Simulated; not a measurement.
Start from TiC in the rock salt structure (space group Fm-3m, No. 225; a = 4.329 Å).

Structures relaxed with the program, r2SCAN, PAW, cutoff 500 eV, no SOC, earlier PAW set.

Base:

Simulated powder pattern, Cu Kα1, λ = 1.54056 Å (kinematic, ideal powder, no thermal factors, no anomalous dispersion; the 10 strongest lines at most, above 2 %, up to 2θ = 90°):

```csv
2θ (°),I/Imax (%),hkl
35.90,87,(111)
41.70,100,(200)
60.44,57,(220)
72.34,30,(311)
76.12,18,(222)
```

After one change:

Simulated powder pattern, Cu Kα1, λ = 1.54056 Å (kinematic, ideal powder, no thermal factors, no anomalous dispersion; the 10 strongest lines at most, above 2 %, up to 2θ = 90°):

```
2θ (°)  I/Imax (%)
------  ----------
17.84          100
26.42           81
32.06           35
36.14           50
37.70           89
42.01           50
45.32           41
53.22           64
54.38           30
67.05           32
```

Which change produced these results?
A) x(Os) = 0.667, 6 atoms, Immm
B) x(Os) = 0.5, 8 atoms, I4_1/amd
C) x(Os) = 0.5, 4 atoms, P4/mmm
D) x(Os) = 0.75, 8 atoms, I4/mmm

C, x(Os) = 0.5, 4 atoms, P4/mmm. Its volume per atom is 14.11 Å³ against 10.14 Å³, and its space group is P4/mmm (No. 123).

Each cell is one ordered arrangement of few atoms, which overstates ordering effects compared with a random alloy. Stability against distortions was not tested. All final runs are without spin polarisation. Under x(Os) = 0.667, 6 atoms, Immm the cell changed shape so far that it is another structure.
